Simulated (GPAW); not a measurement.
**Several settings converged on Y (P6_3/mmc, 2 atoms in the cell)**

```
CELL_PARAMETERS angstrom
      1.81953    -3.15151     0.00000
      1.81953     3.15151     0.00000
      0.00000     0.00000     5.71281
ATOMIC_POSITIONS crystal
  Y  0.33333 0.66667 0.25000
  Y  0.66667 0.33333 0.75000
```

Base method: PBE, GPAW PAW datasets PBE (gpaw-data 1.0.1) (plane waves; GPAW 25.7.0).

Base settings: mode = pw; ecut = 550 eV; xc = PBE; kpts = 5 5 3; mesh shift (steps) = 0 0 0; occupations.name = methfessel-paxton; occupations.width = 0.1 eV; occupations.order = 0; nbands = -8; convergence.forces = 0.001 eV/Å.

The count of work is k-points × plane waves × bands × iterations; it is no time. Core times come from one kind of shared machine, to one figure; runs under 30 s give none.

**The force threshold of a relaxation**

On Y (P-3m1, 2 atoms in the cell): one atom moved by 0.15 angstrom.

In this ladder: convergence.density = 1e-05 e/electron; optimizer = LBFGS.

The mesh stays at the base's, so the ladder's end is converged at best in this setting alone.

Only quantities that move along the ladder and can be compared are tabulated.

| fmax | largest force left (eV/Å) | relaxation steps |
|---|---|---|
| 0.2 eV/Å | 0.0182 | 2 |
| 0.1 eV/Å | 0.0182 | 2 |
| 0.05 eV/Å | 0.0182 | 2 |
| 0.03 eV/Å | 0.0182 | 2 |
| 0.02 eV/Å | 0.0182 | 2 |
| 0.01 eV/Å | 0.0002 | 3 |
| 0.005 eV/Å | 0.0002 | 3 |
| 0.002 eV/Å | 0.0002 | 3 |
| 0.001 eV/Å | 0.0002 | 3 |

Coarsest fmax that holds the largest force left within 0.01 eV/Å of the last step, with all finer ones: 0.01 eV/Å; the step before is off by 0.018 eV/Å.

**The size of a vacancy's supercell**

On Y (P6_3/mmc, 4 atoms in the cell), and larger cells.

Steps: 2 x 1 x 1 supercell, one Y atom taken out, nothing relaxed; 2 x 2 x 1 supercell, one Y atom taken out, nothing relaxed; then 2 x 2 x 2. The meshes are 3 5 3, 3 3 3 and 3 3 2, only roughly in proportion to the cells and coarse for a metal, so the differences between steps mix the effects of cell size and mesh.

Only quantities that move along the ladder and can be compared are tabulated.

| atoms | unrelaxed vacancy energy (eV) | count of work / last | core time / last (rough) |
|---|---|---|---|
| 4 | 1.904 | 0.25 | 0.1 |
| 8 | 2.262 | 0.25 | 0.2 |
| 16 | 2.004 | 1.0 | 1 |

Smallest size that holds the unrelaxed vacancy energy within 0.05 eV: not settled: the last two steps still differ by 0.26 eV, over half the tolerance, so the ladder does not show it.

On the base run: the starting cell has typed, rounded lattice constants, without a prior relaxation at this level. Its lattice was rescaled by up to half a per cent. Without a gap this mesh is coarse (it stands for a supercell whose shortest vector is 17 Å).
